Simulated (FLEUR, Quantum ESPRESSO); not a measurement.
## One structure in several programs: HoTaO4 (P4/mmm, 6 atoms in the cell)

Self-consistent single point.

```xyz
6
Lattice="3.5911 0.0000 0.0000 0.0000 3.5911 0.0000 0.0000 0.0000 5.2585" Properties=species:S:1:pos:R:3 pbc="T T T"
Ho     0.0000     0.0000     2.6292
Ta     1.7956     1.7956     0.0000
O      1.7956     0.0000     4.0667
O      1.7956     0.0000     1.1918
O      0.0000     1.7956     4.0667
O      0.0000     1.7956     1.1918
```
Moments meant for the start (each program seeds them in its own way; μB, in the order of the atoms Ho Ta O O O O): 4.0 0.0 0.0 0.0 0.0 0.0.

All programs got the same cell, k-point mesh and kind of occupations; FLEUR's run started from 3.0 μB on Ho (in FLEUR's words: jspins = 2; fermiSmearingEnergy = 0.00073499 Htr; mesh (inpgen div1-3) = 5 5 3); potentials, basis and cutoffs are each program's usual ones.

```
code                                                                        model  size of the net moment (μB/atom)           cutoff
----------------  ---------------------------------------------------------------  --------------------------------  ---------------
FLEUR             PBEsol, all-electron FLAPW (FLEUR), scalar-relativistic valence                              0.67  Kmax 4.4 1/bohr
Quantum ESPRESSO             PBEsol, SSSP 1.1.2 efficiency (PBE) pseudopotentials                              0.67            55 Ry
```

The spread over the programs that give each value: size of the net moment within 0.00 μB/atom.

The starting cell comes from a database of computed structures (which also holds hypothetical and non-ambient phases and stackings), without a prior relaxation at this level. On FLEUR's run: Spin-orbit coupling is off. With one magnetic atom in the cell only a parallel order is possible. With U or open f shells several self-consistent states can exist. The f electrons are in the valence without U or exact exchange, which can misplace them near the Fermi level. Spin-orbit terms, which matter for f shells, are left out. Values depend on the basis (sphere radii, cutoffs, local orbitals), which need not be converged.

Task: The net moments agree. What could still make other results of the two programs differ, and what cannot be compared?

Result: Differences in other results can come from the potentials, where these differ, and from what each basis and cutoff leave unconverged. The valence holds different numbers of electrons (FLEUR 72, Quantum ESPRESSO 58). The zero of total energies and Fermi levels follows the potentials and each program's conventions, so they are not compared here. FLEUR treats all electrons, but the usual bases taken here (sphere radii, linearisation, local orbitals, empty states) were not tested for convergence, so the values are no reference for the others. Site moments depend on each program's spheres or projections; the total moment of the cell does not.

Left out of this page: unnamed code (with a known weakness of the program); CP2K and Elk (stopped by limits of time or memory).
